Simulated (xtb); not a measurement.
xtb 6.7.1, GFN2-xTB: V(NH)(Cl)2(NMe2) (C[N](C)[V](=[NH])([Cl])[Cl]), 14 atoms. The geometry is a generated start, not checked to be a minimum at this level.

```json
{
  "method": "GFN2-xTB",
  "--acc": "1 (default)",
  "--etemp (K)": "300 (default)",
  "detailed input (--input)": "none: ANC optimiser, Lindh (1995) Hessian, microcycle=20, maxdispl=1.0, hlow=0.01 (default)",
  "basis_functions": "53",
  "valence_electrons": "44"
}
```

```xyz
14

V     -0.4020    -1.3391     0.4657
N      0.3437    -2.2647    -0.5923
H      0.7656    -2.9429    -1.2247
Cl     0.2068    -1.7326     2.3856
Cl    -2.4393    -1.5016     0.2821
N      0.0719     0.2567    -0.0017
C     -0.5144     1.2851     0.8151
C      0.8453     0.7857    -1.0890
H      0.2643     1.9358     1.2379
H     -1.1961     1.9078     0.2161
H     -1.0831     0.8428     1.6396
H      0.1867     1.2649    -1.8301
H      1.5664     1.5350    -0.7321
H      1.3843    -0.0331    -1.5723
```

Charge 0 and multiplicity 1 are set for this test and not shown to be the ground state.

The structure is relaxed from this start with --opt LEVEL for the levels crude, sloppy, loose, lax, normal, tight, vtight, extreme, once each. Up to the end of the extreme run atoms move by at most 0.18 Å along an axis.

Question: Choose the cheapest level whose final energy lies within 1 meV of that of extreme.

Answer: lax: 7 cycles against 17, ending 0.59 meV above.

| level | cycles | energy above the extreme run (meV) | gradient norm (eV/Å) |
|---|---|---|---|
| crude | 1 | 5.1 | 0.13 |
| sloppy | 1 | 5.1 | 0.13 |
| loose | 1 | 5.1 | 0.13 |
| lax | 7 | 0.59 | 0.041 |
| normal | 11 | 0.039 | 0.012 |
| tight | 12 | 0.018 | 0.0090 |
| vtight | 15 | under 0.01 | 0.0031 |
| extreme | 17 | — | 0.0013 |
